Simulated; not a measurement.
**TlSe, response to strain**

The reference is TlSe (space group I4/mcm, No. 140).

```yaml
crystal:
  lattice:
    - [-3.97219, 3.97219, 3.48453]
    - [3.97219, -3.97219, 3.48453]
    - [3.97219, 3.97219, -3.48453]
  atoms:
    - { symbol: Tl, position: [0.75000, 0.75000, 0.00000] }
    - { symbol: Tl, position: [0.25000, 0.25000, 0.00000] }
    - { symbol: Tl, position: [0.75000, 0.25000, 0.50000] }
    - { symbol: Tl, position: [0.25000, 0.75000, 0.50000] }
    - { symbol: Se, position: [0.18333, 0.68333, 0.86666] }
    - { symbol: Se, position: [0.81667, 0.31667, 0.13334] }
    - { symbol: Se, position: [0.68333, 0.81667, 0.50000] }
    - { symbol: Se, position: [0.31667, 0.18333, 0.50000] }
```

Cartesian axes are those of the cell as printed.

Strains are applied to the cell and any free atomic positions relax; under biaxial strain the out-of-plane vector relaxes too.

Calculations: PBEsol, PAW, 420 eV (spin-orbit coupling left out).

Notes on the quantities. energy relative to the base: free energy F; pressure: mean of the normal stresses, compression positive.

```csv
change,energy relative to the base,space group,pressure,volume per atom
base,0 meV/atom,I4/mcm (No. 140),0.0 GPa,27.49 Å³
"biaxial strain −2.49 %, plane normal [001], relaxed out of plane",+5.5 meV/atom,I4/mcm (No. 140),0.9 GPa,26.49 Å³
"biaxial strain −1.77 %, plane normal [001], relaxed out of plane",+2.7 meV/atom,I4/mcm (No. 140),0.6 GPa,26.77 Å³
"biaxial strain +0.69 %, plane normal [001], relaxed out of plane",+0.4 meV/atom,I4/mcm (No. 140),-0.2 GPa,27.78 Å³
isotropic strain −1.51 %,+5.3 meV/atom,I4/mcm (No. 140),1.4 GPa,26.26 Å³
isotropic strain −0.89 %,+1.8 meV/atom,I4/mcm (No. 140),0.8 GPa,26.76 Å³
isotropic strain +5.66 %,+56 meV/atom,I4/mcm (No. 140),-3.1 GPa,32.43 Å³
uniaxial strain ε_xx = −5.53 %,+13 meV/atom,Ibam (No. 72),1.7 GPa,25.97 Å³
uniaxial strain ε_xx = −1.59 %,+0.9 meV/atom,Ibam (No. 72),0.4 GPa,27.05 Å³
uniaxial strain ε_zz = −1.57 %,+1.5 meV/atom,I4/mcm (No. 140),0.6 GPa,27.06 Å³
```

Whether these cells are dynamically stable was not tested. The final runs are not spin-polarised.
